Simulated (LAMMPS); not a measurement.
LAMMPS 22 Jul 2025, classical MD, BKS: SiO2, 98304 atoms.

```text
units metal
atom_style charge
read_data unit.data
replicate 16 16 16
pair_style buck/coul/long 10.0
pair_coeff 1 1 0.0 1.0 0.0
pair_coeff 1 2 18003.7572 0.205205 133.5381
pair_coeff 2 2 1388.7730 0.362319 175.0
kspace_style pppm 0.0001
velocity all create 3000 4928 dist gaussian loop geom
fix 1 all nve
fix 2 all langevin 1500 1500 0.04 9876 zero yes
timestep 0.001
thermo 100
run 300
reset_timestep 0
write_restart start.rst
```

```text
read_restart start.rst
pair_style buck/coul/long 10.0
pair_coeff 1 1 0.0 1.0 0.0
pair_coeff 1 2 18003.7572 0.205205 133.5381
pair_coeff 2 2 1388.7730 0.362319 175.0
kspace_style pppm 0.0001
neighbor 2.0 bin
neigh_modify every 1 delay 0 check yes
fix 1 all nve
timestep 0.001
thermo_style custom step temp pe etotal press
thermo_modify format float %.10g
thermo 100
group probe id 1:48
dump probe probe custom 1000000 forces.txt id fx fy fz
dump_modify probe sort id format float %.8g
run 150
```

box: 116.8 × 116.8 × 116.8 Å.

start: generated ideal β-cristobalite lattice, warmed in an untimed run.

Compared values: energy and forces of the first step, drift over the run.

Machine: one whole node, Arm Neoverse V2, 96 cores on 1 socket, no SMT, 1 L3 cache group.

Times are wall-clock medians of two to five runs, from launch to exit, with nothing else on the machine. Processes are pinned to neighbouring cores unless said otherwise. The times hold for this build (PyPI wheel: MPICH, OPENMP and OPT packages). Scratch files lie in a memory file system. A preparatory run goes ahead and isn't timed.

Started as
```bash
# ahead of the timed run: OMP_NUM_THREADS=1 mpirun -np 48 lmp -in in.warm -log none -nocite
OMP_NUM_THREADS=1 mpirun -np 32 lmp -in in.lmp -log log.lammps -nocite
```
(32 ranks, thermo = 100) it takes 2.5 s and 5 neighbour list builds.

Task: How long does it take after this change: thermo = 1?

Result: About 3.2 s (3 runs within 6 %): 1.3× as long. The largest move is in pair forces (Pair): 1.4 s to 2.0 s. Change in the result: energy equal as printed, forces on 48 atoms equal as printed, drift of the total energy equal as printed.
